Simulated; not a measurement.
# SnTe: response to strain

Consider SnTe in the rock salt structure (space group Fm-3m, No. 225).

```xyz
2
Lattice="0.0000 3.2046 3.2046 3.2046 0.0000 3.2046 3.2046 3.2046 0.0000" Properties=species:S:1:pos:R:3 pbc="T T T"
Te     0.0000     0.0000     0.0000
Sn     3.2046     3.2046     3.2046
```

Cartesian axes are those of the cell as printed.

Strains are applied to the cell and any free atomic positions relax; under biaxial strain the out-of-plane vector relaxes too.

Calculations: PBE/PAW, scalar-relativistic without spin-orbit coupling, earlier PAW set.

Notes on the quantities. energy relative to the base: free energy F.

| change | volume per atom | space group | energy relative to the base |
|---|---|---|---|
| base | 32.91 Å³ | Fm-3m (No. 225) | 0 meV/atom |
| biaxial strain +0.51 %, plane normal [001], relaxed out of plane | 33.24 Å³ | I4/mmm (No. 139) | +0.6 meV/atom |
| biaxial strain +0.92 %, plane normal [111], relaxed out of plane | 33.23 Å³ | R-3m (No. 166) | +1.1 meV/atom |
| isotropic strain −1.05 % | 31.88 Å³ | Fm-3m (No. 225) | +4.3 meV/atom |
| isotropic strain +0.17 % | 33.08 Å³ | Fm-3m (No. 225) | +0.1 meV/atom |
| isotropic strain +1.05 % | 33.96 Å³ | Fm-3m (No. 225) | +3.9 meV/atom |
| isotropic strain +5.85 % | 39.03 Å³ | Fm-3m (No. 225) | +105 meV/atom |
| uniaxial strain ε_yy = +3.70 % | 34.13 Å³ | I4/mmm (No. 139) | +14 meV/atom |
| uniaxial strain ε_zz = +0.88 % | 33.20 Å³ | I4/mmm (No. 139) | +0.9 meV/atom |
| tensor shear ε_yz = −0.71 % | 32.91 Å³ | Immm (No. 71) | [?] |

### Question
What belongs in the blanks?

### Answer

- tensor shear ε_yz = −0.71 %, energy relative to the base: +0.3 meV/atom

No phonon test of stability was made. The final runs are not spin-polarised.
